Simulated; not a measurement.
Point defect S on the N site (S_N) in metastable zinc-blende InN

Level of theory: PBE, PAW (plane waves to 420 eV). Set-up: 64-site cell; 2×2×2 shifted k-points; start: the N site; no spin–orbit coupling; not converged in cell size.

Neighbours after relaxation, in Å: of the S atom: In 2.51, In 2.51, In 2.51, In 2.51.

```json
[
 {"charge": "0†", "moment (μB)": "quenched", "largest move off a lattice site (Å)": "0.32"}
]
```

† Not settled in this cell, so no level is given: charge 0: a level filled in part.

Starting moments that weren't kept: charge 0 began with 1 μB and ended with 0.0.
